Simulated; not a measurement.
Density of states of ZrSe2 (P-3m1) below the valence band maximum, the program with r2SCAN+D4 with spin-orbit coupling, rigid bands; cell volume 78.2 Å³.

```csv
energy from edge (eV),10⁻³ states/eV/cell
0.006,12.2
0.031,63.4
0.056,108
0.081,161
0.106,215
0.131,261
0.156,311
0.181,341
0.206,365
0.231,389
0.256,414
0.281,439
0.319,480
0.344,509
0.369,540
0.394,574
0.419,611
0.444,658
0.469,699
0.494,745
0.519,782
0.544,820
0.569,855
0.594,893
```

Q: What effective density of states at 300 K does this give (∫ g(E) exp(−E/k_BT) dE, both spins, divided by the cell's size)?

A: 1.7e19 cm⁻³, a density-of-states mass of 0.78 mₑ, valleys and band degeneracy included.

Geometry: cell and atoms relaxed with r2SCAN+D4.

Formula and space group known from diffraction (Crystallography Open Database), not checked to be the room-temperature form: ZrSe2 (P-3m1).
